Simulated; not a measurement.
Consider Ca(OH)₂ (space group P-3m1, No. 164; a = 3.561 Å, c = 4.768 Å; layered).

Modification: cell and atoms relaxed at a pressure of 5 GPa.

Levels (PAW): PBEsol (420 eV, scalar-relativistic without spin-orbit coupling); HSE06 (420 eV, spin-orbit coupling left out).

The geometry is relaxed with PBEsol.

* **PBEsol band gap**: 4.59 eV

With HSE06 at the same geometry, the band gap grows by 1.953 eV, from 4.59 eV to 6.55 eV.

Single points use the geometry relaxed with PBEsol. Load acts through the strain it causes; cell and atoms are relaxed under it. No phonon test of stability was made. No other phases were tried under pressure. No dispersion term is included in the PBEsol runs.
